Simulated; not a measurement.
A junction of AlAs and BeTe (zinc blende or diamond type) with the (110) plane, the lattice of AlAs, plain interfaces has a valence offset of +0.09 eV and a conduction offset of +0.62 eV (BeTe less AlAs; cell of 7/7 layers).

Plane-wave PAW runs of the program at 420 eV without spin–orbit coupling: superlattices relaxed at PBE give the line-up of the potential, and HSE06 the edges of the strained bulks, on coarser meshes and at the points of PBE's edges. Conduction edges are the lowest valleys, and lattices are PBE's, which mostly lie over measured ones. Materials are held in the type named, stable or not, and perovskites are cubic and untilted by symmetry.

The pair is picked from cases where an offset moves by 0.05 eV or more; larger jumps than 0.2 eV per 1 % of strain, or 0.6 eV, are left out as doubtful line-ups.

**Question.** How do they change on going to the lattice of BeTe, all else kept?

**Answer.** The valence offset moves by -0.10 eV to -0.01 eV, and the conduction offset moves by +0.07 eV to +0.69 eV.
